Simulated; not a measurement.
We look at the energy of one form of InHO2 over another. The value is E(A) − E(B), in meV per atom.

A: InHO2 (Pnnm), 8 atoms in the cell; symmetry holds each H midway between two O atoms, where it may sit on a saddle and not in a minimum, while in B each H is bonded to one O; this is a cell from a database of computed structures that this text hasn't matched to a measured one, k-point mesh 10×8×6 on the run's own vectors.
```
InHO2
1.0
    0.00000     0.00000     3.32843
    4.56763     0.00000     0.00000
    0.00000     5.35062     0.00000
In H O
2 2 4
Direct
  0.50000   0.50000   0.50000
  0.00000   0.00000   0.00000
  0.50000   0.50000   0.00000
  0.00000   0.00000   0.50000
  0.50000   0.28024   0.87039
  0.50000   0.71976   0.12961
  0.00000   0.78024   0.62961
  0.00000   0.21976   0.37039
```

B: InHO2 (Pmn2₁), 8 atoms in the cell; this is a cell from a database of computed structures that this text hasn't matched to a measured one, k-point mesh 10×8×6 on the run's own vectors.
```yaml
crystal:
  lattice:
    - [3.33591, 0.00000, 0.00000]
    - [0.00000, 4.65208, 0.00000]
    - [0.00000, 0.00000, 5.37177]
  atoms:
    - { symbol: In, position: [0.00000, 0.72555, 0.00070] }
    - { symbol: In, position: [0.50000, 0.27445, 0.50070] }
    - { symbol: H, position: [0.00000, 0.80610, 0.47924] }
    - { symbol: H, position: [0.50000, 0.19390, 0.97924] }
    - { symbol: O, position: [0.00000, 0.52356, 0.63754] }
    - { symbol: O, position: [0.50000, 0.47644, 0.13754] }
    - { symbol: O, position: [0.00000, 0.98409, 0.36452] }
    - { symbol: O, position: [0.50000, 0.01591, 0.86452] }
```

Plane-wave PAW calculations with the program, its default PAW set, cutoff 420 eV, 500 eV for r2SCAN. The structures are at rest with PBE; other levels are single points on them, but for the rows marked own geometry. HSE06 runs on coarser k-point meshes, mended by the PBE difference between the two meshes. Neutral cells; Fermi-Dirac smearing of at most 0.05 eV in the solids, energies taken to zero width. The lattices are those relaxed with PBE, so at other levels the solids can be strained, which adds to the spread. A dispersion term (D3(BJ), or D4 for r2SCAN) was computed beside these levels and is taken off wherever the name lacks it. Static lattices, no vibrational contributions. No structure search was made; lower ones may exist. Spin-orbit coupling is left out.

Levels: PBE, PBE+D3(BJ), LDA, r2SCAN, HSE06, r2SCAN (own geometry).

### Question
Say for each level which of the two is the more stable.

### Answer
InHO2 (Pmn2₁) (B): PBE (15), PBE+D3(BJ) (11), r2SCAN (17), HSE06 (22), r2SCAN (own geometry) (17); InHO2 (Pnnm) (A): LDA (-7) (values in meV/atom; within 2 meV/atom of zero counts as too close to call). The levels span 29 meV/atom, from LDA (-7) to HSE06 (22). They disagree on the sign.
